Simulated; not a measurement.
Cell and atoms of liquid or glassy (it is in mid-quench) Sr18Ti18O54: The frame is taken from the quench, at a set temperature of 1957 K (mean kinetic temperature of the ramp that ends there 2059 K), run with the CHGNet potential and a short-range wall. O atoms were pushed apart under 1.9 Å during the dynamics, to hinder bonds among them. The volume is set by the preparation, not predicted. It is a model cell: composition and starting density were chosen by hand, and all elements were melted together. The stretch lasted under a few ps.

```
SrTiO3
1.0
   10.86240     0.00000     0.00000
    0.00000    10.86240     0.00000
    0.00000     0.00000    10.86240
Sr Ti O
18 18 54
Cartesian
  0.04774   0.67862   4.95310
  4.68631   0.52179  10.31876
 10.72106   3.54139   7.56833
  8.53966  10.74631   2.41443
  2.74099   8.43881   9.89758
  6.81870   8.26897   9.51908
 10.31271   7.16084   3.89340
  7.68560   8.52512   5.32513
  3.46833   2.54239   6.63588
  1.06119   1.16251   9.66669
  3.87491   5.73106   1.42694
  6.52055   5.31448   3.99546
  3.39986   8.73123   5.85352
  4.53301   2.48092   2.79727
  0.55705   3.19226   2.05804
  0.37462   6.29949  10.81097
  8.84561  10.56109   9.12637
  8.77855   6.11203   7.39180
  1.89492   5.93401   7.57282
 10.79135   8.56508   7.39395
  2.59592   0.14519   3.17902
  6.81367   5.24959   0.04671
  3.63893   3.92466   9.38089
  8.31063   2.09942   4.88379
  8.21090   7.47634   1.64157
  6.31931   3.23022   8.61079
  4.91038   9.00254   2.29552
  5.65390   0.01687   7.15444
  9.26418   3.43480  10.26193
  6.15209   0.03380   4.23765
  7.11166   2.28443   1.11206
  9.46314   4.36866   4.55223
  2.42930   5.12811   4.29958
  4.93632   6.37512   7.05555
  1.91933   7.56566   2.72814
  0.36814  10.06923   1.60884
  8.03482   0.07608   4.83188
  2.64597   5.83365   9.23194
  9.64000   2.34985   3.66232
  0.01429   3.98885  10.45526
  9.72479   2.12421   9.13181
  9.54640   7.98970   8.51006
  5.54916   1.34182   5.32271
  6.29824   6.41303   1.38530
  8.07942   7.32491   3.47784
  1.60736   9.46684   3.07320
  2.24173   3.12020   8.49725
  5.48451   5.54180   9.90593
  4.04321   4.62280   3.85482
  0.16227   5.81270   8.24806
  4.95180   9.03290   0.50734
  2.58806   0.46208   5.22879
  9.58465   5.89248   5.64103
  6.59728   6.59670   6.21093
  6.75830   0.74740   0.37133
  4.41679  10.81753   3.14167
  7.01518   3.32049  10.58909
  3.73967   7.96852   3.11865
  9.50643   2.23687   6.26031
  4.59978   7.73615   8.08658
  6.71259   1.39821   2.72545
  5.45378   9.69456   5.53614
  7.04249   9.94570   7.73036
  8.47553   6.21521  10.84929
  4.87558   4.40499   7.68959
  2.07937   7.45836   0.90024
 10.40828   8.25888   1.74954
  2.22736   1.86164   2.98680
  3.71984   6.37773   5.85983
  9.11518   4.97748   2.99412
  1.65505   5.47364   2.03508
  4.10650  10.56120   8.16548
  2.44247   4.50585   6.21744
  0.10114  10.42780   7.87896
  0.64249   4.36069   4.69288
  2.18480  10.55319   0.96759
  7.83273   8.78525   0.61641
  6.53769   1.56391   8.16381
 10.63769  10.71827  10.75373
 10.78322   0.66001   2.45132
  3.25174   3.67493   0.25486
  6.30003   3.96442   1.71363
  1.75476   8.04377   7.50394
  7.99277   4.19923   8.49815
  9.09783   2.71033   1.03052
  7.63949   3.64319   5.15542
  4.85071   2.48621   9.47150
  2.07916   6.91663   4.44664
  9.85374   8.73370   5.67128
  6.59665   9.30372   2.72244
```

Calculation: PBE, scalar-relativistic without spin-orbit coupling (plane waves to 420 eV, PAW). Sampling: the zone centre alone; Fermi-Dirac width 0.1 eV; no spin polarisation.

Q: What static pressure (without the ions' kinetic part) does the frame have on this sampling and cutoff?

A: 70.3 kbar

Q: List the forces that the calculation returns.

A: 
```json
[
 {"atom": "Sr1", "Fx": "0.81", "Fy": "-0.79", "Fz": "1.30"},
 {"atom": "Sr2", "Fx": "-0.71", "Fy": "-1.71", "Fz": "1.15"},
 {"atom": "Sr3", "Fx": "0.93", "Fy": "0.13", "Fz": "0.10"},
 {"atom": "Sr4", "Fx": "-0.81", "Fy": "0.01", "Fz": "-1.85"},
 {"atom": "Sr5", "Fx": "1.60", "Fy": "1.05", "Fz": "-1.61"},
 {"atom": "Sr6", "Fx": "-1.56", "Fy": "-1.30", "Fz": "-0.14"},
 {"atom": "Sr7", "Fx": "0.71", "Fy": "-0.22", "Fz": "1.05"},
 {"atom": "Sr8", "Fx": "-1.63", "Fy": "0.46", "Fz": "1.39"},
 {"atom": "Sr9", "Fx": "0.71", "Fy": "-1.31", "Fz": "-1.37"},
 {"atom": "Sr10", "Fx": "0.87", "Fy": "0.50", "Fz": "-0.49"},
 {"atom": "Sr11", "Fx": "1.49", "Fy": "-0.83", "Fz": "-1.49"},
 {"atom": "Sr12", "Fx": "-0.41", "Fy": "0.95", "Fz": "-1.00"},
 {"atom": "Sr13", "Fx": "-1.36", "Fy": "1.02", "Fz": "0.03"},
 {"atom": "Sr14", "Fx": "0.09", "Fy": "1.10", "Fz": "-0.02"},
 {"atom": "Sr15", "Fx": "-0.96", "Fy": "0.38", "Fz": "-0.34"},
 {"atom": "Sr16", "Fx": "-1.50", "Fy": "-0.83", "Fz": "-0.74"},
 {"atom": "Sr17", "Fx": "1.13", "Fy": "1.69", "Fz": "0.38"},
 {"atom": "Sr18", "Fx": "-3.72", "Fy": "0.26", "Fz": "4.97"},
 {"atom": "Ti19", "Fx": "-0.29", "Fy": "0.44", "Fz": "0.56"},
 {"atom": "Ti20", "Fx": "-0.37", "Fy": "3.83", "Fz": "-1.14"},
 {"atom": "Ti21", "Fx": "-0.04", "Fy": "1.99", "Fz": "1.99"},
 {"atom": "Ti22", "Fx": "1.27", "Fy": "-1.07", "Fz": "3.48"},
 {"atom": "Ti23", "Fx": "-1.62", "Fy": "0.74", "Fz": "1.77"},
 {"atom": "Ti24", "Fx": "0.57", "Fy": "-4.11", "Fz": "0.99"},
 {"atom": "Ti25", "Fx": "-1.24", "Fy": "-2.44", "Fz": "-1.91"},
 {"atom": "Ti26", "Fx": "1.60", "Fy": "2.05", "Fz": "-0.17"},
 {"atom": "Ti27", "Fx": "1.44", "Fy": "2.39", "Fz": "-3.17"},
 {"atom": "Ti28", "Fx": "-0.13", "Fy": "-0.03", "Fz": "0.38"},
 {"atom": "Ti29", "Fx": "-1.94", "Fy": "-0.86", "Fz": "-1.55"},
 {"atom": "Ti30", "Fx": "-0.60", "Fy": "1.34", "Fz": "0.29"},
 {"atom": "Ti31", "Fx": "3.44", "Fy": "0.78", "Fz": "2.36"},
 {"atom": "Ti32", "Fx": "3.02", "Fy": "0.32", "Fz": "-0.28"},
 {"atom": "Ti33", "Fx": "-2.63", "Fy": "-0.40", "Fz": "3.21"},
 {"atom": "Ti34", "Fx": "3.33", "Fy": "-2.59", "Fz": "1.40"},
 {"atom": "Ti35", "Fx": "1.03", "Fy": "1.44", "Fz": "-2.39"},
 {"atom": "Ti36", "Fx": "2.16", "Fy": "0.24", "Fz": "-5.17"},
 {"atom": "O37", "Fx": "-0.84", "Fy": "0.53", "Fz": "-1.05"},
 {"atom": "O38", "Fx": "0.18", "Fy": "0.04", "Fz": "-1.05"},
 {"atom": "O39", "Fx": "-1.68", "Fy": "0.80", "Fz": "1.45"},
 {"atom": "O40", "Fx": "1.47", "Fy": "0.94", "Fz": "0.60"},
 {"atom": "O41", "Fx": "-0.23", "Fy": "-1.04", "Fz": "0.43"},
 {"atom": "O42", "Fx": "-0.42", "Fy": "1.48", "Fz": "0.75"},
 {"atom": "O43", "Fx": "0.31", "Fy": "0.31", "Fz": "0.68"},
 {"atom": "O44", "Fx": "0.85", "Fy": "1.96", "Fz": "1.38"},
 {"atom": "O45", "Fx": "-0.05", "Fy": "0.14", "Fz": "-1.29"},
 {"atom": "O46", "Fx": "-1.62", "Fy": "-2.43", "Fz": "1.54"},
 {"atom": "O47", "Fx": "-0.05", "Fy": "-0.34", "Fz": "0.52"},
 {"atom": "O48", "Fx": "-1.47", "Fy": "0.32", "Fz": "-1.23"},
 {"atom": "O49", "Fx": "1.02", "Fy": "-0.89", "Fz": "-1.28"},
 {"atom": "O50", "Fx": "2.23", "Fy": "0.11", "Fz": "-1.42"},
 {"atom": "O51", "Fx": "-0.92", "Fy": "-0.30", "Fz": "-0.09"},
 {"atom": "O52", "Fx": "-0.84", "Fy": "-0.95", "Fz": "-1.89"},
 {"atom": "O53", "Fx": "1.32", "Fy": "-2.27", "Fz": "-4.72"},
 {"atom": "O54", "Fx": "-0.84", "Fy": "-0.21", "Fz": "0.47"},
 {"atom": "O55", "Fx": "0.44", "Fy": "-1.08", "Fz": "-1.22"},
 {"atom": "O56", "Fx": "0.81", "Fy": "-0.96", "Fz": "-1.16"},
 {"atom": "O57", "Fx": "0.24", "Fy": "1.67", "Fz": "-5.69"},
 {"atom": "O58", "Fx": "-0.11", "Fy": "-1.69", "Fz": "0.05"},
 {"atom": "O59", "Fx": "-0.69", "Fy": "-1.02", "Fz": "-1.57"},
 {"atom": "O60", "Fx": "0.15", "Fy": "0.89", "Fz": "0.61"},
 {"atom": "O61", "Fx": "-0.15", "Fy": "-0.41", "Fz": "3.20"},
 {"atom": "O62", "Fx": "1.21", "Fy": "0.57", "Fz": "-0.16"},
 {"atom": "O63", "Fx": "-0.72", "Fy": "-0.90", "Fz": "0.04"},
 {"atom": "O64", "Fx": "0.20", "Fy": "-0.07", "Fz": "0.45"},
 {"atom": "O65", "Fx": "0.77", "Fy": "-0.77", "Fz": "0.11"},
 {"atom": "O66", "Fx": "1.18", "Fy": "1.26", "Fz": "0.82"},
 {"atom": "O67", "Fx": "-0.82", "Fy": "-0.08", "Fz": "0.44"},
 {"atom": "O68", "Fx": "0.83", "Fy": "0.21", "Fz": "-0.24"},
 {"atom": "O69", "Fx": "0.07", "Fy": "0.53", "Fz": "-0.12"},
 {"atom": "O70", "Fx": "0.40", "Fy": "0.51", "Fz": "0.15"},
 {"atom": "O71", "Fx": "-0.42", "Fy": "0.30", "Fz": "3.57"},
 {"atom": "O72", "Fx": "1.55", "Fy": "0.62", "Fz": "-1.20"},
 {"atom": "O73", "Fx": "-1.74", "Fy": "1.20", "Fz": "1.07"},
 {"atom": "O74", "Fx": "0.01", "Fy": "-2.07", "Fz": "-0.76"},
 {"atom": "O75", "Fx": "-1.15", "Fy": "-0.59", "Fz": "-1.95"},
 {"atom": "O76", "Fx": "0.22", "Fy": "0.44", "Fz": "0.04"},
 {"atom": "O77", "Fx": "1.01", "Fy": "1.62", "Fz": "-0.04"},
 {"atom": "O78", "Fx": "0.35", "Fy": "-1.48", "Fz": "-2.17"},
 {"atom": "O79", "Fx": "-1.30", "Fy": "-2.37", "Fz": "2.61"},
 {"atom": "O80", "Fx": "0.14", "Fy": "-1.09", "Fz": "1.07"},
 {"atom": "O81", "Fx": "0.14", "Fy": "0.11", "Fz": "0.06"},
 {"atom": "O82", "Fx": "-1.40", "Fy": "-0.24", "Fz": "1.24"},
 {"atom": "O83", "Fx": "-0.67", "Fy": "-1.84", "Fz": "0.22"},
 {"atom": "O84", "Fx": "-0.10", "Fy": "-0.50", "Fz": "0.78"},
 {"atom": "O85", "Fx": "-1.39", "Fy": "-1.46", "Fz": "0.92"},
 {"atom": "O86", "Fx": "-0.68", "Fy": "2.73", "Fz": "-0.18"},
 {"atom": "O87", "Fx": "-1.40", "Fy": "2.28", "Fz": "-0.20"},
 {"atom": "O88", "Fx": "-2.85", "Fy": "0.25", "Fz": "-0.55"},
 {"atom": "O89", "Fx": "2.99", "Fy": "0.05", "Fz": "1.52"},
 {"atom": "O90", "Fx": "-0.23", "Fy": "0.59", "Fz": "2.49"}
]
```
(forces in eV/Å)
